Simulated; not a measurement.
**(InP)6/(InAs)6 wurtzite (0001) superlattice on InP -1.0% (InP and InAs held in this type, which need not be the stable form)**

A (0001) superlattice of 6 layers of InP and 6 of InAs (both in the wurtzite type), in-plane lattice that of InP strained by -1 %; the cell holds In12P6As6 (InP and InAs held in this type, which need not be the stable form).

These are PBE (plane waves to 420 eV, PAW) values and carry that method's errors. Spin–orbit coupling is left out; PBE gaps are too small against experiment. Its k-point mesh 9×9×1, Fermi–Dirac width 0.01 eV.

```
Property                                                                                Result
-----------------------------------------------------------------------  ---------------------
period                                                                                 42.90 Å
in-plane lattice vector                                                                4.165 Å
strain of bulk InP held on this lattice, in plane and along the normal   -1.00 %, then +0.53 %
strain of bulk InAs held on this lattice, in plane and along the normal  -4.60 %, then +2.60 %
PBE gap of the superlattice over the mesh and listed points off it               under 0.05 eV
```

```xyz
24
Lattice="4.1649 0.0000 0.0000 -2.0825 3.6069 0.0000 0.0000 0.0000 42.8966" Properties=species:S:1:pos:R:3 pbc="T T T"
In     0.0000     2.4046     0.0071
P      0.0000     2.4046     2.5846
In     2.0825     1.2023     3.4740
P      2.0825     1.2023     6.0563
In     0.0000     2.4046     6.9443
P      0.0000     2.4046     9.5268
In     2.0825     1.2023    10.4143
P      2.0825     1.2023    12.9973
In     0.0000     2.4046    13.8845
P      0.0000     2.4046    16.4682
In     2.0825     1.2023    17.3554
P      2.0825     1.2023    19.9408
In     0.0000     2.4046    20.8258
As     0.0000     2.4046    23.4967
In     2.0825     1.2023    24.5074
As     2.0825     1.2023    27.1740
In     0.0000     2.4046    28.1872
As     0.0000     2.4046    30.8534
In     2.0825     1.2023    31.8681
As     2.0825     1.2023    34.5331
In     0.0000     2.4046    35.5482
As     0.0000     2.4046    38.2120
In     2.0825     1.2023    39.2266
As     2.0825     1.2023    41.8883
```
